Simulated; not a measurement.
A computed series for BeSe: response to strain

Start from BeSe in the zinc blende structure (space group F-43m, No. 216).

```
BeSe
1.0
    0.00000     2.58091     2.58091
    2.58091     0.00000     2.58091
    2.58091     2.58091     0.00000
Se Be
1 1
Direct
  0.75000   0.75000   0.75000
  0.00000   0.00000   0.00000
```

Cartesian axes are those of the cell as printed.

Strains are applied to the cell and any free atomic positions relax.

Calculations: plane-wave PAW DFT at the r2SCAN level (unnamed code 500 eV), no spin-orbit coupling.

Candidates:
(a) strain tensor (xx, yy, zz, yz, xz, xy) = (−1.10, −0.21, +0.13, +0.10, +0.70, −1.14) %
(b) tensor shear ε_yz = +1.03 %
(c) tensor shear ε_yz = −1.26 %
(d) isotropic strain −4.88 %

Notes on the quantities. energy relative to the base: free energy F.

Task: Order them by energy relative to the base, highest first.

Result: (d) isotropic strain −4.88 % (+106 meV/atom), (a) strain tensor (xx, yy, zz, yz, xz, xy) = (−1.10, −0.21, +0.13, +0.10, +0.70, −1.14) % (+3.8 meV/atom), (c) tensor shear ε_yz = −1.26 % (+2.4 meV/atom), (b) tensor shear ε_yz = +1.03 % (+1.6 meV/atom)

No phonon test of stability was made.
